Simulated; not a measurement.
Structure of amorphous alumina (Al96O144) (periodic cell):

```xyz
240
Lattice="13.8676 -0.0010 0.0500 -0.0010 14.0652 0.1299 0.0500 0.1299 13.7177" Properties=species:S:1:pos:R:3 pbc="T T T"
Al    11.4646     3.2072     5.5389
Al     5.9570    12.6493     7.1744
Al     2.7116    10.6923     0.5811
Al     4.9437    13.3185     4.2264
Al     4.6929    10.4291     8.2473
Al     1.4955     5.9459     0.6450
Al     0.3589     3.6013     6.9145
Al     8.5400    12.1087    13.1906
Al    12.2392     4.7780     0.2156
Al     9.3042     7.8378     6.7059
Al    11.5499    12.1903     3.3874
Al     8.8047    12.3243     7.9423
Al     4.8261    12.8996     1.3468
Al     0.2973    11.8593    10.9656
Al     0.6405     8.3042     3.2883
Al     6.7482     4.7984     9.0735
Al     9.4477     4.9847     7.5512
Al     0.2211    12.2021     5.2839
Al     7.1000     1.0089     4.9886
Al    11.1081    12.8112    11.6818
Al     3.7844     4.5896     8.2301
Al     0.0580     5.5351     4.2756
Al    12.0444     1.6200    12.7916
Al     4.8419    10.2603     5.3824
Al     6.8352     8.0925     8.7546
Al    11.4243    11.0974     6.1594
Al     3.1784     0.7503     8.6605
Al    13.8728     4.0940    11.9199
Al     5.5283     9.0599    13.1843
Al     7.0119    11.4158     2.1363
Al    12.0102     8.3031     1.5696
Al     3.9532     7.7147     7.0698
Al     4.8425     1.3304     2.3447
Al    12.1534     3.7338     3.0035
Al     4.6718     3.9240    11.2226
Al     0.7468     0.7866     7.9482
Al     1.5612     9.3603     6.4158
Al     6.0627     1.4710    13.1427
Al    10.1038    10.7792     1.5471
Al     5.6010     0.9138    10.6506
Al     7.2224     3.9848     0.7906
Al    12.0487     0.7457     9.8552
Al    10.8343     5.1459    10.7274
Al     8.4684     4.2163     4.9109
Al     9.3347     1.0192    13.1692
Al     8.8290     8.1739    11.1212
Al    13.3894     9.0196    11.0172
Al     7.3694     8.7410     3.6963
Al    10.8949     6.2861     4.2617
Al     9.6519     2.9409     9.1876
Al     2.8859    12.7240     6.5681
Al    12.6027     0.7651     4.6557
Al     4.0716     6.2644    12.5189
Al     1.9822     5.8804     6.0568
Al     1.6685     3.3999     9.9842
Al     2.5837    10.7850     3.9718
Al    11.7898     7.5833     8.8944
Al    12.4675     8.0543     6.0485
Al     1.0274     0.9086    11.3605
Al     7.9105     3.5162    11.6493
Al     4.5011     4.0723     0.9719
Al    12.2519     7.1742    12.3028
Al     4.2705    12.2403    10.0445
Al     9.2489     5.9855    12.8997
Al     4.6588     9.2544     2.3178
Al     4.4544     7.1201     9.8075
Al    10.5372     9.7279    12.5488
Al     0.6685     0.1189     0.9052
Al    12.6346    12.5296     0.3255
Al    10.2446     9.0393     4.0086
Al    11.3955     1.0449     1.8272
Al     2.5395    12.7897    12.6678
Al     2.8771     1.9666     5.9595
Al     3.6093     3.6619     3.8827
Al     2.2033     9.5373     9.8348
Al     0.5382     2.5822     3.1814
Al    12.0848    12.6128     8.3603
Al     8.8882    12.5030     4.8535
Al     5.8952    12.1898    12.4489
Al     8.4866     8.2304     0.8951
Al     7.1707    10.7129    10.5191
Al    13.5829    10.1453     8.2951
Al     5.7553     3.3494     6.3338
Al     5.7359     6.0432     4.7425
Al     9.9259     0.6516     6.6124
Al     9.2080     2.3170     3.0282
Al     1.6491     6.6923    11.2392
Al     3.0482     6.3101     2.8473
Al    10.0388     9.9430     9.0506
Al     9.5820     5.1599     2.0709
Al     7.5292     9.9865     6.2290
Al     1.9897    14.0462     3.8869
Al    12.3779     3.7319     8.9068
Al     5.9830     6.8384     1.8670
Al     0.3715    11.0840     2.5262
Al     7.4110     1.1743     8.0648
O      8.5750     3.6901     1.8933
O      1.9775     5.9227     4.2544
O      4.9920     2.2031    11.7465
O     10.6251     1.7516     0.2486
O      1.4619     9.4119     4.4929
O      3.8084     1.8167     7.4828
O      8.5304     6.3289     7.0908
O     12.3313     6.9856     0.4076
O     11.3418     9.4933     5.4417
O      9.7053     0.8360     2.4026
O      5.9656     2.8207     0.5429
O      2.0956     2.7335     4.2250
O      9.5105     3.6207    10.8796
O     10.3018    13.2523     7.6446
O      4.1956     5.7125    10.8444
O     12.0843     4.9895     4.4248
O     10.6973     4.6918     8.8276
O     12.6822     9.0583     9.4185
O     12.6091     7.0366     7.5059
O      6.0109    10.8522     6.9396
O      7.3540    13.4178     8.0243
O      7.6452    12.0043    11.6812
O      2.7172     7.8994    10.3425
O     10.2195     8.3276     8.2718
O      6.7265     1.8854     6.5656
O     13.1144     2.5007     4.5546
O      6.1573    11.9867     0.4996
O      1.6412     0.3324    13.0912
O     11.3246     2.2455     9.3473
O      0.0655     7.4347    11.5045
O      3.4190    10.7438     9.5637
O     11.2961     1.3245     5.7921
O      3.7882     6.3868     8.3247
O      6.8207     1.5554     9.6135
O      8.7546     8.8570     5.1258
O      5.9813     5.1753     1.3462
O      6.6932     7.9465     0.6146
O     10.6638    12.2912     4.9919
O      6.3968     9.5444     4.9617
O      5.0688     7.0586     5.9377
O      9.0277     6.4357    11.2044
O     12.1308     9.0266    12.2250
O      1.1592     2.7114    11.5882
O     11.1406    10.8997     7.9963
O      5.8228    11.3989     9.5368
O      1.7324    11.2248    12.9638
O     13.4236    11.6757     9.3181
O      1.4603     7.1439     2.0728
O      1.1447     2.0108     6.7110
O     12.7771     0.2915     0.3231
O     11.1379     7.6478     3.0677
O      6.4823     4.1310    10.7269
O      4.3432    14.0677     9.8715
O     12.4822     4.3412    10.6391
O      2.0021    10.3272     2.1632
O      1.5995    12.2635     3.6874
O      0.8570    10.1282    10.8725
O     12.4118     3.4956     7.0685
O      3.7751     9.5855     6.7315
O      6.7385     4.6334     5.3525
O      7.8739     1.9963    12.6182
O      6.3570     6.5141     9.3124
O      7.4710     8.8894    10.2440
O      8.1392    11.9001     3.4306
O     13.1109    11.4817     3.9471
O     10.1912    11.5307    12.5282
O      5.1755     0.5173     0.8082
O      8.5203    11.4788     6.3458
O      3.6810     0.0307     2.9253
O      4.3490     7.4788     2.2203
O      1.6314    11.4346     6.1682
O      8.6150    13.5153     0.1672
O     13.4071     9.2930     2.2533
O      0.2772    13.9861     5.0442
O      1.4757    13.1768    11.0949
O      4.0044     9.7270     3.8558
O      2.2145     7.5724     6.5246
O      5.9991     0.8989     3.5847
O      2.0470    13.6582     7.9265
O      2.9539     5.1298     1.4413
O      1.4243     9.5757     8.2754
O     13.5704     9.4309     6.6272
O      1.2606     5.0384    10.8230
O     13.0044     0.2486     8.4019
O      9.3091     5.4922     3.8027
O      4.1334    12.3265    11.8240
O      7.8032     8.7870     7.4767
O     12.0207    13.9724     3.3082
O     12.6101     3.3200    13.0045
O      8.2594     4.0375     8.5290
O      0.1955     5.2036    13.4921
O      1.1360     0.9572     2.4125
O      4.4022     2.9248     5.2708
O      8.4569    10.8407     0.8873
O     12.8136    12.1310     6.6609
O     10.7269     7.1689     5.7210
O      8.6675     0.1216     5.3899
O      8.6407    11.0864     9.1862
O      0.2054    12.3940     1.2916
O     12.7620    12.2217    12.2814
O      0.4006     5.0740     5.9618
O      8.0774     4.6638    13.0308
O     11.2778     4.7341     1.7154
O      3.4491     3.6045     9.7308
O     10.6357     3.0715     3.7864
O      3.9665    11.8782     5.0884
O      4.3362     4.5515    12.9585
O      2.9314     0.1882     5.3405
O      2.6545     4.4600     6.8993
O     11.5464     6.8405    10.5129
O     11.3159    13.1513     9.9946
O      5.5096     4.2046     7.8839
O      8.0463     2.5525     4.3329
O     10.8256     9.3894     0.6920
O     10.6745     0.4348    11.9837
O      5.0725     8.6232     8.7066
O      4.2064     9.6546     0.6187
O      3.3131    12.3943     0.6517
O      6.3683     9.7182     2.4461
O     12.6980     2.3105     2.0725
O      6.0754    14.0301    12.1933
O      9.0467     6.4147     0.8977
O     10.0490     9.4362    10.7579
O      2.3842     6.6957    12.8951
O      9.8137     4.0004     6.1167
O     13.4783     7.3348     4.5095
O      0.3554     3.6077     8.7232
O     10.6325    10.5490     3.1695
O      0.1177     4.3576     2.8606
O      1.6708     1.4141     9.5223
O      4.3875     5.2922     3.7693
O      5.0037     7.6836    12.2995
O     13.0716     1.0022    11.3014
O      6.6903     7.0225     3.5127
O      8.7907     8.6843     2.5889
O      4.1172     2.9337     2.3259
O      9.0636     8.5835    12.8775
O      6.0526    13.4901     5.6422
O     11.0365     5.5787    12.6473
O      5.5104    12.2756     2.8623
O      9.1485     1.6179     7.9571
O     11.3145    12.1299     1.4247
O      4.2679    12.4054     7.7590
O      6.0105    10.3172    12.0818
```

All values below come from PBE, scalar-relativistic without spin-orbit coupling (plane waves to 420 eV, PAW).

The cell was made by melting and quenching with the CHGNet potential and then relaxed with DFT. O atoms were pushed apart under 1.9 Å during the dynamics, to hinder bonds among them. The hot cell started wider than the set density and was brought back towards it in steps. It is the lowest in DFT energy of 8 quenches. It is a model cell: composition and starting density were chosen by hand, and all elements were melted together. No dispersion term was used. Its density started from a set value of 2.99 and ended at 3.04 g/cm³. The quench (nominally 380 K/ps over its main leg) was far faster than any real one, so the model tends to hold more defects than a real film. One small periodic cell is one sample of the glass; other quenches scatter about these values. Volume and shape were free in the relaxation.

Cut-offs for bonds: Al-Al 2.66 Å, Al-O 2.32 Å, O-O 1.58 Å. Two cations that share two anions don't count as bonded, nor two that share one unless they lie closer than Al-Al 2.59 Å.

### Question
Give the coordination numbers, mean bond lengths and angles.

### Answer

| Quantity | Value |
|---|---|
| Mean coordination of Al by anions | 4.52 (52 with 4, 38 with 5, 6 with 6) |
| Mean coordination of O | 3.01 (11 with 2, 120 with 3, 13 with 4) |
| Mean Al-O bond | 1.849 Å (spread 0.094 Å, 434 counted) |
| Bond angle at Al | mean 107.5°, spread 22.8° |
| Bond angle at O | mean 116.3°, spread 17.0° |

### Question
List the pairs of like atoms that count as bonded by the rules above.

### Answer
There are none by these rules.
